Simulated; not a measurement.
Take TiO2 in the rutile structure (space group P4_2/mnm, No. 136; a = 4.643 Å, c = 2.964 Å) as the base. Axes: x, y, z lie along a, b, c of the conventional cell.

Computed with DFT with PBE, PAW potentials and a 420 eV plane-wave cutoff, no spin-orbit coupling.

Perturbation: tensor shear ε_xz = +2.00 % (engineering shear γ = 0.0400); the atoms relax in the strained cell.

Q: Predict the stress tensor and what it implies for the stiffness.

A: Stress of the strained cell less that of the base (GPa, compression positive):
```
   0.15    0.00   -4.61
   0.00    0.18    0.00
  -4.61    0.00    0.03
```

Then −Δσ/γ with γ = 2ε = 0.0400 gives secant stiffness values (nonlinear terms included at this strain): C55 ≈ 115 GPa.

As a check, the harmonic strain energy −½ V₀ Δσ:ε is 6.1 meV/atom; the computed energy rise is 6.1 meV/atom.

Whether these cells are dynamically stable was not tested. All final runs are without spin polarisation.
